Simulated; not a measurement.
# L1₀ (CuAu-type) NiPt (model structure)

Method: LDA (PAW).

Run with plane-wave cutoff 500 eV, 20×20×16 k mesh (along the axes of the cell as run), Fermi–Dirac smearing 0.1 eV, scalar-relativistic PAW data made under PBE.

Cell (relaxed at this level):

Space group P4/mmm (No. 123); a = b = 2.664 Å, c = 3.512 Å, α = β = γ = 90.00°

| atom | site | symmetry | x | y | z |
|---|---|---|---|---|---|
| Ni | 1a | 4/mmm | 0.0000 | 0.0000 | 0.0000 |
| Pt | 1d | 4/mmm | 0.5000 | 0.5000 | 0.5000 |

For L1₀ (CuAu-type) NiPt (model structure), the magnetic moment (largest site, within a sphere) comes out as 0.00 μB and the band gap is none.

Note: the run started with a moment of 0.8 μB on Ni, which vanished on the way to self-consistency, and this one run doesn't rule out a magnetic state of lower energy; the cell keeps the symmetry of its start, so it can be a saddle point.

Moments are spin moments.

Spin–orbit coupling is not included.

Computed values are for the static lattice.

A model structure was made by putting elements into a prototype or built by hand; it is no filed structure, need not be a known phase, and can be a saddle point held by its symmetry.
